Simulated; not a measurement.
Adsorption energy and surface dipole of Al on the 1x1 (100) surface of rock-salt TiC (cut with top plane C + Ti), one in a 2x1 cell, started at the site 'bridge C-Ti (span 2.2 Å)', worked from the runs' numbers; total energies count from the potentials' own zero.

Calculation: PBE (plane waves to 420 eV, PAW).

Slab: 17 atoms, 6.6 Å thick at the start under the adsorbate (thin: gaps and levels are the slab's own); k 5x10x1, smearing 0.1 eV, dipole-corrected; 8 atoms held, the rest relaxed; no symmetry held; no spin, no spin-orbit, no U, no dispersion correction. At the end it sits on top of a C atom, 1.99 Å away, with the nearest Ti at 3.05 Å. In PBE it is, or lies within 0.03 eV of, the lowest of the starts that converged.

| quantity | value |
|---|---|
| slab with the adsorbate | -22551.599 eV |
| clean slab, same cell and mesh | -22014.297 eV |
| reference, an atom of fcc Al | -537.505 eV |
| area of the cell | 18.78 Å² |
| change of the step from the bottom to the top vacuum level | -0.039 eV |

### Question
What is the adsorption energy against this reference?

### Answer
E(slab + adsorbate) − E(slab) − E(reference) = 0.20 eV, so in this state the adsorbate is less stable than in the reference, at a coverage of 5.33 a nm².
